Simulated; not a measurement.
## Effect of isotropic strain −1.00 % on YN

The reference is YN in the rock salt structure (space group Fm-3m, No. 225; a = 4.896 Å).

One thing is altered: the cell is scaled by 0.9900 in all directions; the atoms relax in the strained cell.

Calculations: r2SCAN, PAW, 500 eV (scalar-relativistic without spin-orbit coupling). Settings: 12×12×12 k-points, 0.05 eV Fermi–Dirac smearing.

The space group stays Fm-3m (No. 225) and the shortest interatomic distance decreases by 2.45 pm to 242.3 pm. The energy rises by 7.2 meV/atom and the pressure goes from zero to 5.44 GPa. The band gap decreases by 0.05 eV (0.58 eV → 0.53 eV) and the gap character is still indirect, Γ → X. The smallest direct gap drops by 0.08 eV, from 0.98 eV to 0.90 eV and the mean gap deformation potential ΔEg/Δln V comes out as +1.7 eV. The width of the top valence band goes up by 0.09 eV (2.28 eV → 2.37 eV) and the electron mass changes from 1.3 mₑ along k, 0.15 mₑ across (at X) to 1.3 mₑ along k, 0.14 mₑ across (still at X).

Effective masses come from finite differences of ±0.01 Å⁻¹. Along k means along the line from Γ to the band edge. Semilocal Kohn–Sham gaps tend to fall short of experiment. Whether these cells are dynamically stable was not tested.
